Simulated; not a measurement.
**Ni on the W site (monolayer 1H WSe2 host)**

Level of theory: PBE, PAW (plane waves to 420 eV). The supercell holds 108 host sites (6×6×1 repeats of a cell of 3 atoms), with a Γ-point k-point sampling for the final energies. Site at the start: the W site. No denser k-mesh was compared. Spin–orbit coupling is left out, which matters for these heavy elements, and no Hubbard U is applied to the open shells. Each state is the lowest found from its start. Only a start at 4 μB and a run without spin polarisation were tried, so an intermediate state (2 μB, say) could lie lower than both.

Formation energies E_f are those of the neutral cell. Chemical conditions: Se-rich (Δμ(W) = -1.68 eV, Δμ(Ni) = -0.57 eV, bounded by NiSe (R3m); only phases computed here count, gases as isolated molecules at 0 K). Reference phases: Ni: fcc Ni, ferromagnetic, W: bcc W.

```json
[
 {"charge": "0", "moment (μB)": "not spin-polarised", "point group": "Cs", "largest move off a lattice site (Å)": "0.72", "E_f, Se-rich (eV)": "2.20", "above the lowest spin state (eV)": "0.00"},
 {"charge": "0", "moment (μB)": "4.0", "point group": "C2v", "largest move off a lattice site (Å)": "0.19", "E_f, Se-rich (eV)": "2.53", "above the lowest spin state (eV)": "0.33"}
]
```

Point groups are those of the whole cell at tolerances of 0.03 and 0.1 Å ("near" where only the looser one holds); none is given for unsettled states.

All states together cost very roughly 12 core-hours.
